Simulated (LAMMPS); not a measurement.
Atomistic model of a twist boundary about [110] in Au (fcc), boundary plane (110), in-plane axes [1-14] of one grain along [-114] of the other.

Model: classical force field (static), pair style eam, the elements' _u3.eam files (universal-3 set of Foiles, Baskes and Daw) (LAMMPS).

| Item | Value |
|---|---|
| boundary energy (lowest found) | 0.601 J/m² |
| excess volume | 0.18 Å |
| Σ | 9 |
| rotation about the axis | 38.94 ° |
| disorientation (full cubic symmetry) | 38.94 ° |
| largest excess energy of an atom | 0.25 eV |
| lattice constant at 0 K | 4.080 Å |
| cost | roughly 60 core-seconds |

Potential: the _u3.eam files of the LAMMPS distribution; the Cu file's header cites Foiles et al, Phys Rev B, 33, 7983 (1986).
